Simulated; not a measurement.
Abridged output:

```
Relaxation: its limit of steps is 50 (relax.max_steps)
Pseudopotential: Cu, paw, valence charge 19
Pseudopotential: Sn, paw, valence charge 14
Crystal: 8 atoms, lattice volume = 125.230 Å³
Basis set: ecut = 420 eV, 2469 PW (Γ), exchange–correlation on 60×80×72 points (8 copies of the dense FFT grid, shifted against one another)
Bands: 86, of which v1, the nominal top of the filled ones, is band 71 counted from 1 (70 counted from 0)
Symmetry: 8 space group operations
k-points: 180 of 990
Functional: x = pbesol(κ = 0.804, μ = 0.12345679012345678), c = pbesol(β = 0.046)
SCF iter   1: F=—  HF=-51437.684532 eV  |F-HF|=—  |Δ(HF+E_count)|=         —  Δρ=2.19e-1  dr2=3.87e1  ethr=3.10e-3  ⟨swp⟩=6.0  Hψ=56720  notcnv=0  defer=29
SCF iter   2: F=—  HF=-51432.960317 eV  |F-HF|=—  |Δ(HF+E_count)|=    4.72e0  Δρ=6.21e-2  dr2=4.21e0  ethr=3.10e-3  ⟨swp⟩=2.5  Hψ=30517  notcnv=0  defer=1118
SCF 1 converged in 12 iterations: F = -51431.861248 eV  dr2 = 7.18e-10
relax step   1: F+E_penalty+E_count = -51431.86124752 eV  Δ(F+E_penalty+E_count) = +0.000e0 eV  max|allowed force component| = 1.648e-1 eV/Å  Δτ_max = 0.0000 Å  (12 SCF iters, accepted)
Crystal: 8 atoms, lattice volume = 125.230 Å³
SCF iter   1: F=—  HF=-51431.871270 eV  |F-HF|=—  |Δ(HF+E_count)|=         —  Δρ=2.30e-3  dr2=2.51e-3  ethr=1.78e-6  ⟨swp⟩=2.0  Hψ=46923  notcnv=0  defer=1202
SCF iter   2: F=—  HF=-51431.870517 eV  |F-HF|=—  |Δ(HF+E_count)|=   7.52e-4  Δρ=1.24e-3  dr2=9.54e-4  ethr=1.77e-6  ⟨swp⟩=1.5  Hψ=14433  notcnv=0  defer=1202
SCF 2 converged in 10 iterations: F = -51431.870161 eV  dr2 = 3.68e-11
relax step   2: F+E_penalty+E_count = -51431.87016067 eV  Δ(F+E_penalty+E_count) = -8.913e-3 eV  max|allowed force component| = 1.144e-1 eV/Å  Δτ_max = 0.0219 Å  (10 SCF iters, accepted)
Crystal: 8 atoms, lattice volume = 125.230 Å³
SCF iter   1: F=—  HF=-51431.889250 eV  |F-HF|=—  |Δ(HF+E_count)|=         —  Δρ=6.63e-3  dr2=2.14e-2  ethr=1.32e-4  ⟨swp⟩=5.6  Hψ=34341  notcnv=0  defer=1213
SCF iter   2: F=—  HF=-51431.882943 eV  |F-HF|=—  |Δ(HF+E_count)|=   6.31e-3  Δρ=3.47e-3  dr2=7.04e-3  ethr=1.51e-5  ⟨swp⟩=1.0  Hψ=17836  notcnv=0  defer=1205
SCF 3 converged in 11 iterations: F = -51431.880323 eV  dr2 = 4.75e-11
relax step   3: F+E_penalty+E_count = -51431.88032275 eV  Δ(F+E_penalty+E_count) = -1.016e-2 eV  max|allowed force component| = 3.555e-2 eV/Å  Δτ_max = 0.0614 Å  (11 SCF iters, accepted)
Crystal: 8 atoms, lattice volume = 125.230 Å³
[...]
Fermi energy:    13.916203 eV
--- Forces (eV/Å), atoms counted from 1 ---
  atom   1  Cu     0.00000000     0.00000000     0.00064271
  atom   2  Cu     0.00000000     0.00000000    -0.00064271
  atom   3  Cu     0.00000000     0.00009221    -0.00106098
  atom   4  Cu     0.00000000    -0.00009221    -0.00106098
  atom   5  Cu     0.00000000    -0.00009221     0.00106098
  atom   6  Cu     0.00000000     0.00009221     0.00106098
  atom   7  Sn     0.00000000     0.00000000    -0.00022365
  atom   8  Sn     0.00000000     0.00000000     0.00022365
--- Stress (GPa, compression-positive) ---
      -12.613020       0.000000       0.000000
        0.000000     -11.312932       0.000000
        0.000000       0.000000     -10.515716
  P = ⅓ Tr σ = -11.4806 GPa (-114.806 kbar)
--- Relaxed structure (5 steps of the walk, 5 accepted, 0 SCFs on fresh bases) ---
  atoms:
    - { symbol: Cu, position: [0.5, 3.8329226533117474e-20, 0.2807361917162613] }
    - { symbol: Cu, position: [0.0, 0.5, 0.7192638082837386] }
    - { symbol: Cu, position: [0.0, 0.7577673203432679, 0.15022470741066762] }
    - { symbol: Cu, position: [0.0, 0.24223267965673215, 0.15022470741066762] }
    - { symbol: Cu, position: [0.5, 0.7422326796567321, 0.8497752925893324] }
    - { symbol: Cu, position: [0.5, 0.2577673203432678, 0.8497752925893324] }
    - { symbol: Sn, position: [0.5, 0.5, 0.34706816999609685] }
    - { symbol: Sn, position: [0.0, 3.8329226533117474e-20, 0.6529318300039031] }
```

Q: What was computed, and what are the main results?

A: Cu3Sn, 8 atoms in the cell, with PBEsol/PAW, spin-orbit coupling left out, earlier PAW set. The last SCF converged to F = -51431.881117 eV, or -6428.9851 eV per atom, at a pressure of -11.48 GPa. The total energy compares only with runs of the same code, potentials and settings.

The cells carry an imposed strain or load. No phonon test of stability was made. The final runs are not spin-polarised. The cell was made from Cu$_{3}$Sn (space group Pmmn, No. 59) by this change: isotropic strain +4.27 %.

Keys are those of the program.
